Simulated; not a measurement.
Related cells compared by their work function (top / bottom face where they differ).

Cell A: a slab of W (bcc, Im-3m) cut along (110), 21 atoms, oblique cell of 6.37 × 5.51 Å (28.7 Å²), symmetry Cm within 0.02 Å, 10.0 Å thick under 17 Å of vacuum, in-plane vectors held at the crystal's; planes from bottom to top: W4 × 5 | N; added, foreign or displaced atoms, above the top plane: N bound to 3 W at 1.97–2.17 Å; spin state with PBE: run without spin, k-point mesh 9×10×1.
```yaml
crystal:
  lattice:
    - [6.36741, 0.00000, 0.00000]
    - [3.18370, 4.50244, 0.00000]
    - [0.00000, 0.00000, 26.58430]
  atoms:
    - { symbol: W, position: [0.99570, 0.01015, 0.30445] }
    - { symbol: W, position: [0.49416, 0.01020, 0.30445] }
    - { symbol: W, position: [0.99397, 0.51209, 0.30411] }
    - { symbol: W, position: [0.49585, 0.50830, 0.30417] }
    - { symbol: W, position: [0.74481, 0.51023, 0.38619] }
    - { symbol: W, position: [0.24500, 0.51017, 0.38618] }
    - { symbol: W, position: [0.74503, 0.00995, 0.38601] }
    - { symbol: W, position: [0.24463, 0.01075, 0.38556] }
    - { symbol: W, position: [0.99421, 0.00985, 0.47109] }
    - { symbol: W, position: [0.49585, 0.01000, 0.47109] }
    - { symbol: W, position: [0.99626, 0.50749, 0.47071] }
    - { symbol: W, position: [0.49370, 0.51263, 0.47068] }
    - { symbol: W, position: [0.74383, 0.51044, 0.55658] }
    - { symbol: W, position: [0.24577, 0.51043, 0.55661] }
    - { symbol: W, position: [0.74334, 0.01325, 0.55422] }
    - { symbol: W, position: [0.24481, 0.01035, 0.55555] }
    - { symbol: W, position: [0.99664, 0.00866, 0.64043] }
    - { symbol: W, position: [0.49465, 0.00870, 0.64044] }
    - { symbol: W, position: [0.98446, 0.53105, 0.63586] }
    - { symbol: W, position: [0.50098, 0.49806, 0.63929] }
    - { symbol: N, position: [0.29383, 0.91225, 0.68129] }
```

Cell B: a slab of W (bcc, Im-3m) cut along (110), 6 atoms, oblique cell of 3.18 × 2.76 Å (7.2 Å²), symmetry Cm within 0.02 Å, 10.1 Å thick under 17 Å of vacuum, in-plane vectors held at the crystal's; planes from bottom to top: W × 5 | N; added, foreign or displaced atoms, above the top plane: N bound to 3 W at 1.98–1.99 Å; spin state with PBE: run without spin, k-point mesh 18×20×1.
```yaml
crystal:
  lattice:
    - [3.18370, 0.00000, 0.00000]
    - [1.59185, 2.25122, 0.00000]
    - [0.00000, 0.00000, 26.58430]
  atoms:
    - { symbol: W, position: [0.99367, 0.01258, 0.30561] }
    - { symbol: W, position: [0.49383, 0.01233, 0.38735] }
    - { symbol: W, position: [0.99367, 0.01260, 0.47218] }
    - { symbol: W, position: [0.49546, 0.00909, 0.55704] }
    - { symbol: W, position: [0.01032, 0.97931, 0.64455] }
    - { symbol: N, position: [0.38805, 0.22410, 0.68382] }
```

Plane-wave PAW calculations with the program, its default PAW set, cutoff 420 eV, 500 eV for r2SCAN. The structures are at rest with PBE, within the held lattices; other levels are single points on them. Neutral cells; Fermi-Dirac smearing of at most 0.10 eV in the solids, energies taken to zero width. The lattices are those relaxed with PBE, so at other levels the solids can be strained, which adds to the spread. Larger cells are relaxed from a start prepared with the learned potential CHGNet till forces fall under 0.03 eV/Å, which some starts already meet. The structures are the rest points that the relaxations reached, not proven lowest. The runs are scalar-relativistic, without spin-orbit coupling. The d electrons get no Hubbard U. No correction for cell size. A dispersion term ran beside these levels; it doesn't touch the electrons. Vacuum level less Fermi level; the slabs are metallic.

Question: Predict the work function (top / bottom face where they differ) (eV) of each cell with PBE.

Answer: 
```json
[
 {"system": "A", "PBE": "4.97 / 4.79"},
 {"system": "B", "PBE": "6.43 / 4.79"}
]
```

With PBE the top face's value of B exceeds that of A by 1.46 eV.

Question: Does the picture change with the functional?

Answer: 
| cell | r2SCAN |
|---|---|
| A | 5.02 / 4.86 |
| B | 6.64 / 4.86 |

With r2SCAN the top face's value of B exceeds that of A by 1.62 eV.
